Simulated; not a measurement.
**Worked sum: energy of Ge2N8Si4 over its parted end members**

This concerns the energy of Ge2N8Si4 over its parted end members. Reaction: 1/3 Ge3N4 (Fd-3m) + 2/3 Si3N4 (Fd-3m) → Si2GeN4 (spinel). Negative: the products are lower in energy. Both end members are in the high-pressure spinel form, not their ordinary-pressure phases, so the sign doesn't show stability against those. The value is per atom of the right-hand side.

Si2GeN4 (spinel, Fd-3m, with Si on the octahedral and Ge on the tetrahedral sites), 14 atoms in the cell; this is a model cell, made by swapping elements in a spinel cell and relaxing it with PBE. Conventional cell: a = b = c = 7.9541 Å, α = β = γ = 90.00°.

Ge3N4 (Fd-3m), 14 atoms in the cell; this is a cell from a database of computed structures that this text hasn't matched to a measured one. Conventional cell: a = 8.313 Å, b = 8.313 Å, c = 8.313 Å, α = 90.00°, β = 90.00°, γ = 90.00°.

Si3N4 (Fd-3m), 14 atoms in the cell; this cell too was made by swapping elements in a spinel cell and relaxing it with PBE. Conventional cell: a = 7.789 Å, b = 7.789 Å, c = 7.789 Å, α = 90.00°, β = 90.00°, γ = 90.00°.

Method: PAW, neutral cells at 0 K with nuclei at rest, on structures from PBE. The program runs with its default PAW set. Other levels take these structures. The lattices are those relaxed with PBE, so at other levels the solids can be strained, which adds to the spread. A dispersion term (D3(BJ), or D4 for r2SCAN) was computed beside these levels and is taken off wherever the name lacks it.

Total energies of the cells in eV, at zero smearing width. They compare only within one column; the weights balance every element.

```csv
cell,atoms,weight,PBE,PBE+D3(BJ)
Si2GeN4 (spinel),14,+3,-14214.09048,-14218.32955
Ge3N4 (Fd-3m),14,−1,-28840.59786,-28844.44685
Si3N4 (Fd-3m),14,−2,-6899.80088,-6904.23890
```

PBE: 3 × (-14214.09048) − (-28840.59786) − 2 × (-6899.80088) = -2.072 eV; dividing by 42 atoms gives -49 meV/atom.

PBE+D3(BJ): 3 × (-14218.32955) − (-28844.44685) − 2 × (-6904.23890) = -2.064 eV; dividing by 42 atoms gives -49 meV/atom.
